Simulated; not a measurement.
Take Sc in the hcp (Mg type) structure (space group P6_3/mmc, No. 194; a = 3.275 Å, c = 5.105 Å; relaxed with 0.1 eV smearing) as the base. Axes: x lies along a and z along c of the hexagonal cell.

Computed with PBEsol, no SOC.

The change: biaxial strain +0.50 %, plane normal [001], relaxed out of plane (Cartesian); in-plane vectors clamped, the third vector and the atoms free.

Task: Estimate the effect on the out-of-plane strain.

Result: The out-of-plane strain is -0.29 %.

Task: What does the calculation give for the in-plane stress after the change?

Result: The mean in-plane stress (compression positive) amounts to -0.6 GPa.

Whether these cells are dynamically stable was not tested. The final runs are not spin-polarised.
